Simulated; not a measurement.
Input for (MgS)1/(MgSe)11 zinc blende (111) superlattice on Ge (MgS and MgSe held in this type, which need not be the stable form):

Input:
```yaml
crystal:
  lattice:
    - [4.074964828, -0.000000029, 0.0]
    - [-2.037482389, 3.529023075, 0.0]
    - [0.0, 0.0, 42.472099048]
  atoms:
    - { symbol: Mg, position: [0.0, 0.0, 0.001118238] }
    - { symbol: S, position: [0.0, 0.0, 0.058974336] }
    - { symbol: Mg, position: [0.333333333, 0.666666667, 0.077858379] }
    - { symbol: Se, position: [0.333333333, 0.666666667, 0.138677746] }
    - { symbol: Mg, position: [0.666666667, 0.333333333, 0.161771336] }
    - { symbol: Se, position: [0.666666667, 0.333333333, 0.222605797] }
    - { symbol: Mg, position: [0.0, 0.0, 0.245700213] }
    - { symbol: Se, position: [0.0, 0.0, 0.306532836] }
    - { symbol: Mg, position: [0.333333333, 0.666666667, 0.329627859] }
    - { symbol: Se, position: [0.333333333, 0.666666667, 0.390459347] }
    - { symbol: Mg, position: [0.666666667, 0.333333333, 0.413553122] }
    - { symbol: Se, position: [0.666666667, 0.333333333, 0.474384334] }
    - { symbol: Mg, position: [0.0, 0.0, 0.497477275] }
    - { symbol: Se, position: [0.0, 0.0, 0.558308454] }
    - { symbol: Mg, position: [0.333333333, 0.666666667, 0.581400886] }
    - { symbol: Se, position: [0.333333333, 0.666666667, 0.642232175] }
    - { symbol: Mg, position: [0.666666667, 0.333333333, 0.665324343] }
    - { symbol: Se, position: [0.666666667, 0.333333333, 0.726155805] }
    - { symbol: Mg, position: [0.0, 0.0, 0.74924793] }
    - { symbol: Se, position: [0.0, 0.0, 0.810079711] }
    - { symbol: Mg, position: [0.333333333, 0.666666667, 0.833172075] }
    - { symbol: Se, position: [0.333333333, 0.666666667, 0.894004105] }
    - { symbol: Mg, position: [0.666666667, 0.333333333, 0.917091192] }
    - { symbol: Se, position: [0.666666667, 0.333333333, 0.977922204] }
basis:
  ecutwfc: 500
  ecutrho_ratio: 4
  xc_grid: 4
kpoints:
  mp_grid: { grid: [9, 9, 1] }
hamiltonian:
  xc: r2scan
  dispersion: none
  pseudopotentials: { kind: paw }
scf:
  n_extra_bands: 22
  occupations: { method: fermi_dirac, width: 0.01 }
  convergence: { dr2_threshold: 0.000000001 }
output:
  eigenstates:
    kpoints:
      - [0, 0, 0]
      - [0, 0, 0.5]
      - [0.333333333333, 0.333333333333, 0]
      - [0.5, 0, 0]
    e_range: [-4, 6]
    localisation: true
  eigenvalues: true
```

These are r2SCAN (plane waves to 500 eV, PAW) values and carry that method's errors. Spin–orbit coupling is left out. Its k-point mesh 9×9×1, Fermi–Dirac width 0.01 eV.

Task: Write the closing report of this run, without the band table and long remarks, to eight decimals at most.

Result: 
```
SCF converged after 10 iterations
Free energy (F): -84317.282485 eV
Harris-Foulkes:  -84317.282485 eV  (|F-HF|=4.37e-11)
Internal energy: -84317.282485 eV  (E = F + TS)
E sigma→0 (E₀):  -84317.282485 eV
Fermi energy:    5.817890 eV
--- Per-component energies (eV) ---
  E_band       = -9134.487803
  E_kinetic    = 2340.023075
  E_local      = -52600.379161  (includes V_loc(G=0)·N_el)
  E_nonlocal   = -5383.602657
  E_hartree    = 23201.854062
  E_xc         = -1513.966582
  E_vxc        = -1749.998069  (∫ρ·V_xc dr)
  E_paw        = -25333.601920  (= ΣΔE_a)
  E_vpaw       = 1762.909625  (= ΣTr[D̂ρ^β])
  E_aug_tail   = -0.002259  (compensation charges beyond the density's cutoff)
  E_vtau       = 92.853682  (kinetic-family band-sum trace: ∫τ·v_τ [+ j·A + Jᵃ·Aᵃ] dr)
  E_ewald      = -25007.770305
  E_core_change = -19.836737  (= ΣΔE_core)
  E_smearing   = 0.000000  (= −TS)
  E_closure    = 0.000000  (closes the sum)
  Σ components = -84317.282485   (vs F -84317.282485, Δ=0.00e0)
```

Cost: around 5 core-minutes (rough).
